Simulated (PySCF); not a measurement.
PySCF 2.14.0, PBE0/def2-svp: C=C1CO[SiH2]OC1, 15 atoms. The geometry is a generated start, not checked to be a minimum at this level.

| Item | Result |
|---|---|
| task | energy and gradient |
| method | pbe0 |
| basis | def2-svp |
| mol.max_memory | 7000 MB |
| mf.init_guess | minao (default) |
| mf.DIIS | CDIIS (default) |
| mf.diis_space | 8 (default) |
| mf.conv_tol | 1e-09 (default) |
| mf.grids.level | 3 (default) |
| basis functions (reference run) | 142 |
| grid points (reference run) | 182280 |

```xyz
15

C      2.1753    -0.1777     0.3560
C      0.9044     0.1045     0.0251
C      0.0112     0.9896     0.8605
O     -1.1655     0.3067     1.2822
Si    -2.0450    -0.4834     0.1133
O     -0.9315    -1.1937    -0.8965
C      0.2339    -0.4387    -1.2136
H      2.7917    -0.8266    -0.2594
H      2.6286     0.2194     1.2595
H     -0.2631     1.8951     0.3026
H      0.5308     1.3256     1.7655
H     -2.8289     0.5109    -0.6556
H     -2.9251    -1.5060     0.7230
H     -0.0266     0.3786    -1.8995
H      0.9097    -1.1044    -1.7631
```

The reference run uses exact four-centre integrals. One run each, on a shared machine, so no times are given.

Settings tried, all else as in the reference:
- density fitting of J alone, exact K
- density fitting, auxbasis = autoaux
- density fitting
- density fitting, auxbasis = def2-universal-jfit

Q: Which settings reproduce the reference to 1.0 meV/atom in energy, 10 meV/Å in forces (largest component)?

A: Within it: density fitting; density fitting, auxbasis = autoaux; density fitting of J alone, exact K. Outside: density fitting, auxbasis = def2-universal-jfit.

```tsv
setting	energy against the reference	difference in forces (largest component)
density fitting	−0.13 meV/atom	1.8 meV/Å
density fitting, auxbasis = autoaux	+0.066 meV/atom	1.9 meV/Å
density fitting of J alone, exact K	−0.29 meV/atom	2.2 meV/Å
density fitting, auxbasis = def2-universal-jfit	+750 meV/atom	720 meV/Å
```

Total energies are compared; such shifts often cancel in part in energy differences. def2-universal-jfit is made for Coulomb alone and misses functions that exchange needs. Also tried and not ranked: density fitting, auxbasis = def2-universal-jkfit (same energy as a listed run); COSX exchange (sgx_fit, pjs) with fitted J, mf.with_df.grids_level_i = 1, mf.with_df.grids_level_f = 1 (gradient came out as NaN); COSX exchange (sgx_fit, pjs) with fitted J, mf.with_df.grids_level_i = 1, mf.with_df.grids_level_f = 2 (default) (gradient came out as NaN); COSX exchange (sgx_fit, pjs) with fitted J, mf.with_df.grids_level_i = 1, mf.with_df.grids_level_f = 3 (gradient came out as NaN); COSX exchange (sgx_fit, pjs) with fitted J, mf.with_df.grids_level_i = 1, mf.with_df.grids_level_f = 4 (gradient came out as NaN). The tolerance is a choice made for this comparison.
